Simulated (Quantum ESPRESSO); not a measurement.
Density of states of Zn3Se (P6_3/mmc, 8 atoms in the cell).

```xyz
8
Lattice="5.9841 0.0000 0.0000 -2.9921 5.1824 0.0000 0.0000 0.0000 4.8693" Properties=species:S:1:pos:R:3 pbc="T T T"
Zn     1.4320     0.8267     3.6520
Zn     1.5601     4.3557     1.2173
Zn     0.0000     1.6535     1.2173
Zn     2.9921     3.5289     3.6520
Zn     4.5521     0.8267     3.6520
Zn    -1.5601     4.3557     1.2173
Se     2.9921     1.7275     1.2173
Se     0.0000     3.4549     3.6520
```

Method: LDA (PZ), PSlibrary PAW (LDA) pseudopotentials (plane waves; Quantum ESPRESSO).

SCF settings: ecutwfc = 50 Ry; ecutrho = 300 Ry; occupations = smearing; smearing = marzari-vanderbilt; degauss = 0.019992 Ry; potentials = {Zn: Zn.pz-dn-kjpaw_psl.1.0.0.UPF, Se: Se.pz-n-kjpaw_psl.1.0.0.UPF}; K_POINTS = automatic 4 4 4 1 1 1; conv_thr = 1e-11 Ry. Keys of the DOS step: nscf.calculation = nscf; nscf.verbosity = high; nscf.occupations = tetrahedra_lin; nscf.nbnd = 52; nscf.startingwfc = random; nscf.diago_thr_init = 1e-06; nscf.diagonalization = cg; nscf.K_POINTS = automatic 8 8 8 0 0 0; dos.x.fildos = dos.dat; dos.x.Emin = -15 eV; dos.x.Emax = 30 eV; dos.x.DeltaE = 0.1 eV.

The starting cell comes from a database of computed structures (which also holds hypothetical and non-ambient phases and stackings), without a prior relaxation at this level. Its lattice was rescaled by a random factor within 2.5 % of one. The run gives no clean gap (levels at the Fermi energy touch, overlap or are partly filled at this smearing), which alone does not show that the compound is a metal.

Total DOS (both spins), as means of the tabulated values in each energy bin; the zero is the program's Fermi level or highest filled level, and the curve is cut to this window:

```tsv
E (eV)	states/eV/cell
-7.80	1.22
-7.40	30.3
-7.00	63.6
-6.60	24.1
-6.20	2.53
-5.80	2.10
-5.40	2.78
-5.00	3.68
-4.60	2.00
-4.20	2.56
-3.80	3.20
-3.40	3.10
-3.00	3.83
-2.60	2.83
-2.20	2.91
-1.80	2.11
-1.40	3.07
-1.00	2.50
-0.60	3.63
-0.20	3.90
0.20	3.20
0.60	3.39
1.00	2.79
1.40	2.04
1.80	2.37
2.20	3.75
2.60	4.10
```

Around zero the curve holds about 3.8 states/eV/cell.
